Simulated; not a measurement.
Consider a 16-atom cell of (Ta,W)N started in the rock salt structure, site fractions Ta 0.250, W 0.750, short-range order -0.11 in the first shell of the mixed sites (0 is random, a negative value favours unlike neighbours), space group Cmmm at the end, an ordered arrangement that its symmetry holds. Its start:

```xyz
16
Lattice="0.0000 4.3758 4.3758 4.3745 0.0003 4.3755 4.3745 4.3755 0.0003" Properties=species:S:1:pos:R:3 pbc="T T T"
Ta     0.0000     0.0000     0.0000
W      2.1873     2.1877     0.0002
W      2.1873     0.0002     2.1877
W      4.3745     2.1879     2.1879
Ta     0.0000     2.1879     2.1879
W      2.1873     4.3756     2.1880
W      2.1873     2.1880     4.3756
W      4.3745     4.3758     4.3758
N      2.1622     2.1879     2.1879
N      4.3745     4.4068     2.1569
N      4.3745     2.1569     4.4068
N      6.5869     4.3758     4.3758
N      2.1622     4.3758     4.3758
N      4.3745     6.5947     4.3448
N      4.3745     4.3448     6.5947
N      6.5869     6.5637     6.5637
```

The mixing enthalpy is taken against the end members in the rock salt type (which need not be the stable form of TaN and WN), relaxed in the same cell and mesh, with TaN and WN held in the symmetric form, which may not be a minimum. The alloy's cell was free to change shape and sheared far from the cubic form as it relaxed, though each N kept six metal neighbours. The end members could not shear, so the mixing enthalpy is almost wholly the energy gained by this distortion and doesn't show that Ta and W favour mixing.

Level of theory: PBE (plane waves to 420 eV, PAW). No spin–orbit coupling; the runs are not spin-polarised; with elements this heavy it can move edges by tenths of an eV. Its k-point mesh 5×5×5, Fermi–Dirac width 0.05 eV.

```tsv
end member	weight	volume per atom (Å³)
TaN	0.250	10.77
WN	0.750	10.31
```

### Question
Predict the alloy's volume, bond lengths and mixing enthalpy.

### Answer
```
Property                                                                                               Result
----------------------------------------------------------  -------------------------------------------------
volume per atom                                                                                      10.40 Å³
N–W bonds                                                        2.192 Å on average, from 2.147 to 2.219 (36)
N–Ta bonds                                                       2.214 Å on average, from 2.162 to 2.240 (12)
mixing enthalpy per site of the mixed sublattice                                                     -139 meV
departure of the mean lattice parameter from Vegard's line  under 0.15 %, inside the noise of the relaxations
```
